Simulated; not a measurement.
Consider a 20-atom supercell of BaZrO₃ in the cubic perovskite structure (space group Pm-3m, No. 221; a = 4.205 Å) at its relaxed geometry.

Calculations: r2SCAN/PAW, no SOC.

One neutral defect a cell, atoms relaxed at fixed cell.

One change was made to it. Results:

| quantity | base | after |
|---|---|---|
| gap of the supercell | 3.73 eV | zero |
| total moment of the cell | – | 1.0 μB |
| largest displacement of a host atom from its site in the perfect cell | – | 0.08 Å |
| pressure | 0.0 GPa | -1.2 GPa |

Which change produced these results?
A) S on a O site, symmetric start
B) Na on a Ba site
C) Li interstitial (started 2.10 Å from the nearest host atom), symmetric start
D) O on a Zr site (antisite), symmetric start
E) Se on a O site, symmetric start

B, Na on a Ba site. For comparison, the total moment of the cell in the other runs: Li interstitial (started 2.10 Å from the nearest host atom), symmetric start gives 0.4 μB; O on a Zr site (antisite), symmetric start gives 0.0 μB; S on a O site, symmetric start gives 0.0 μB; Se on a O site, symmetric start gives 0.0 μB.

The magnetic state is the one reached from the starting moments; the real material's order can differ, and small cells can't hold many antiferromagnetic ones. The cell is small, so the values are those of an ordered compound at a high defect concentration; dilute-limit values will differ. A case with no gap was solved on a k-mesh chosen for an insulator, which is coarse for it. Defects with a symmetric start kept the site's symmetry and may sit on a saddle; the others started slightly shaken. The O antisite's total of 0.0 μB is a sum of opposed local moments, not a non-magnetic state: its absolute moment is 3.8 μB a cell.
